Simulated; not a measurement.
Functionals compared on CH3 on the (111) surface of silicon (2x1 π-bonded chains, buckling started the other way; a constructed slab, bottom: 2 H on 2 bottom sites), one in a cell of 52 Å², started at the site 'top Si #2', in the program (plane waves, PAW). The structure was relaxed with PBE; the other rows are single points on it, each with its references at the same level. Cutoff 420 eV (500 eV for r2SCAN).

Slab: 40 atoms, 12.2 Å thick at the start with caps and adatoms under the adsorbate (thin: gaps and levels are the slab's own); k 3x3x1, smearing 0.01 eV, dipole-corrected; 20 atoms held, the rest relaxed; no symmetry held; spin-polarised, ending with about 1.0 μB a cell; orders that need a larger cell were not tried, no spin-orbit, no U, no dispersion correction. At the end it is bonded to Si. In PBE it is, or lies within 0.03 eV of, the lowest of the starts that converged. These notes are the PBE run's. r2SCAN: The program's check for a lower electronic state was not made. Adsorption energies are against CH4(g) − ½ H2(g). A negative adsorption energy means that the adsorbate is more stable on the surface than in its reference.

```csv
functional,adsorption energy (eV),magnetic moment of the cell (μB),rough cost of the single point
PBE,0.04,1.00,–
RPBE,0.08,1.00,about 9 core-minutes (a rough figure)
r2SCAN,…,1.00,roughly 17 core-minutes
```

### Question
Some entries are withheld; supply them.

### Answer

- r2SCAN, adsorption energy (eV): -0.18

The program is a code for electronic structure.
